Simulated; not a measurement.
Na: response to strain

Take Na in the bcc (W type) structure (space group Im-3m, No. 229; a = 4.1993 Å; relaxed with 0.1 eV smearing) as the base.

Strains are applied to the cell and any free atomic positions relax.

The values are results of DFT with PBE, PAW potentials and a 420 eV plane-wave cutoff, no spin-orbit coupling, not measurements.

Notes on the quantities. energy relative to the base: free energy F.

```json
[
 {"change": "base", "energy relative to the base": "0 meV/atom", "volume per atom": "37.02 Å³", "pressure": "0.0 GPa"},
 {"change": "isotropic strain −3.00 %", "energy relative to the base": "[?]", "volume per atom": "33.79 Å³", "pressure": "[?]"},
 {"change": "isotropic strain −2.50 %", "energy relative to the base": "+5.4 meV/atom", "volume per atom": "34.32 Å³", "pressure": "0.7 GPa"},
 {"change": "isotropic strain −2.00 %", "energy relative to the base": "+3.4 meV/atom", "volume per atom": "34.85 Å³", "pressure": "0.5 GPa"},
 {"change": "isotropic strain −1.50 %", "energy relative to the base": "+1.9 meV/atom", "volume per atom": "35.38 Å³", "pressure": "0.4 GPa"},
 {"change": "isotropic strain −1.00 %", "energy relative to the base": "+0.8 meV/atom", "volume per atom": "35.92 Å³", "pressure": "0.2 GPa"},
 {"change": "isotropic strain +0.50 %", "energy relative to the base": "+0.2 meV/atom", "volume per atom": "37.58 Å³", "pressure": "-0.1 GPa"},
 {"change": "isotropic strain +1.50 %", "energy relative to the base": "+1.7 meV/atom", "volume per atom": "38.72 Å³", "pressure": "-0.3 GPa"},
 {"change": "isotropic strain +2.00 %", "energy relative to the base": "+3.0 meV/atom", "volume per atom": "39.29 Å³", "pressure": "-0.4 GPa"},
 {"change": "isotropic strain +3.00 %", "energy relative to the base": "+6.7 meV/atom", "volume per atom": "40.46 Å³", "pressure": "-0.6 GPa"}
]
```

Problem. What belongs in the blanks?

Solution. 
- isotropic strain −3.00 %, energy relative to the base: +7.8 meV/atom
- isotropic strain −3.00 %, pressure: 0.8 GPa

Stability against distortions was not tested.
